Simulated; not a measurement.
Starting structure for a constructed model of the (111) surface of fcc Pt, (√3x√3)R30° layer of Bi, one a cell, on the site that continues the host's stacking (bottom of the slab: a bare face, its two planes held).

```
CELL_PARAMETERS angstrom
      4.21082     2.43112     0.00000
     -4.21082     2.43112     0.00000
      0.00000     0.00000    30.00000
ATOMIC_POSITIONS crystal
  Pt 0.00000 0.66667 0.26771
  Pt 0.33333 0.33333 0.26771
  Pt 0.66667 0.00000 0.26771
  Pt 0.00000 0.33333 0.34412
  Pt 0.33333 0.00000 0.34412
  Pt 0.66667 0.66667 0.34412
  Pt 0.00000 0.00000 0.42052
  Pt 0.33333 0.66667 0.42052
  Pt 0.66667 0.33333 0.42052
  Pt 0.00000 0.66667 0.49692
  Pt 0.33333 0.33333 0.49692
  Pt 0.66667 0.00000 0.49692
  Pt 0.00000 0.33333 0.57332
  Pt 0.33333 0.00000 0.57332
  Pt 0.66667 0.66667 0.57332
  Pt 0.00000 0.00000 0.64973
  Pt 0.33333 0.66667 0.64973
  Pt 0.66667 0.33333 0.64973
  Bi 0.00000 0.66667 0.73229
```

These are PBE (plane waves to 420 eV, PAW) values and carry that method's errors.

Model: 19-atom slab, 13.9 Å thick at the start, 9x9x1 mesh, Fermi-Dirac 0.1 eV, dipole correction, 6 atoms held, the rest relaxed; held to the start's symmetry, so lower structures may exist; no spin, no spin-orbit, no U. Held atoms (counted from 1): 1, 2, 3, 4, 5, 6.

Problem. Which atoms move most when this structure relaxes, how far, and what energy is gained?

Solution. the energy falls by 0.59 eV. It is one candidate, not shown to be the stable structure of the face. Moves over a fifth of the largest (Å, atoms counted from 1):

```json
[
 {"atom": "Bi19", "Δx": "0.00", "Δy": "0.00", "Δz": "-0.32"}
]
```

Path of the relaxation:

| step | E − E_final (eV) | largest force component (eV/Å) |
|---|---|---|
| 1 | 0.585 | 2.620 |
| 2 | 0.059 | 1.016 |
| 3 | 0.052 | 1.249 |
| 4 | 0.000 | 0.044 |
| 5 | 0.000 | 0.045 |
| 6 | 0.000 | 0.005 |
